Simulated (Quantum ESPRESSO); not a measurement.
**Quick settings and what they miss: I (P1, 4 atoms in the cell)**

Self-consistent single point.

```xyz
4
Lattice="2.3950 -3.6350 0.0000 2.3950 3.6350 0.0000 0.0000 0.0000 9.7900" Properties=species:S:1:pos:R:3 pbc="T T T"
I      4.0270    -0.0149     8.6642
I      3.1702    -0.0111     3.7400
I      1.6632     0.0214     6.0328
I      0.7196     0.0046     1.1430
```

Method: PBE, SSSP 1.1.2 efficiency (PBE) pseudopotentials (plane waves; Quantum ESPRESSO).

Base settings: ecutwfc = 35 Ry; ecutrho = 280 Ry; occupations = smearing; smearing = gaussian; degauss = 0.0036749 Ry; potentials = {I: I.pbe-n-kjpaw_psl.0.2.UPF}; K_POINTS = automatic 5 5 2 0 0 0; conv_thr = 1e-10 Ry; mixing_beta = 0.7.

Tight run (finer mesh or higher cutoff; not a proven limit): ecutwfc: 35 Ry → 49 Ry; ecutrho: 280 Ry → 392 Ry; conv_thr: 1e-10 Ry → 7.3e-11 Ry; K_POINTS: automatic 5 5 2 0 0 0 → automatic 7 7 3 0 0 0. It gave top of the valence band (on the code's own zero) 2.83 eV; gap on the k-point mesh 1.20 eV; pressure 1.00 GPa; largest force (vector length) 0.725 eV/Å.

Quick runs, as changes from the base:
- A: the base itself
- B: ecutwfc: 35 Ry → 17.5 Ry; ecutrho: 280 Ry → 140 Ry; smearing: gaussian → fermi-dirac; degauss: 0.0036749 Ry → 0.0147 Ry; conv_thr: 1e-10 Ry → 7.3e-05 Ry; K_POINTS: automatic 5 5 2 0 0 0 → automatic 2 2 2 0 0 0
- C: ecutwfc: 35 Ry → 17.5 Ry; ecutrho: 280 Ry → 140 Ry; K_POINTS: automatic 5 5 2 0 0 0 → automatic 4 4 4 1 1 1

Energies are extrapolated to zero smearing width, which holds to low order in the width alone (under cold and Methfessel-Paxton smearing the free energy itself is taken).

Gaps are read on each run's own mesh, which may miss the band edges.

The count of work is k-points × plane waves × bands × iterations; it is no time. 

The starting cell has typed, rounded lattice constants, without a prior relaxation at this level. Its atoms were displaced at random from the sites of space group no. 64. Spin-orbit coupling is off.

```csv
run,energy less tight (meV/atom),pressure less tight (GPa),largest miss in a force vector (eV/Å),gap on the mesh less tight (eV),count of work / tight
A,4.3,-0.01,0.006,0.026,0.21
B,154.0,0.53,0.242,-0.048,0.013
C,51.1,-0.50,0.038,0.076,0.093
```

Among the runs at the tight run's level, the energy misses run from 4.3 to 154.0 meV/atom.

Left out of this page: 3 runs of the series outside the window shown, repeating another row's setting, or not comparable.
